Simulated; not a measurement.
Given:

```yaml
crystal:
  lattice:
    - [0.01358, 2.85021, 2.82881]
    - [2.85021, 0.01358, 2.82881]
    - [2.86379, 2.86379, 0.00000]
  atoms:
    - { symbol: Ge, position: [0.50068, 0.50068, 0.49932] }
    - { symbol: Ge, position: [0.74932, 0.74932, 0.75068] }
```

Level of theory: PBEsol, rigid bands (plane waves, PAW, scalar-relativistic). Condition of this run: uniaxial stress along [110] of -1 GPa (compression positive) (the target of the relaxation). Geometry: cell and atoms relaxed with PBEsol, then loaded as said.

Task: Is this a good metal at this level?

Result: No. No gap shows, but r2SCAN opens one on the same cell, so the missing gap may be the functional's error (that test had no spin-orbit coupling). N(E_F) = 0.0169 states/eV a cell at 300 K and the Drude plasma energy along the Cartesian x and y axes is 0.34 eV, far under that of a simple or noble metal.

Spin-orbit coupling is left out; it can open or close a small gap.
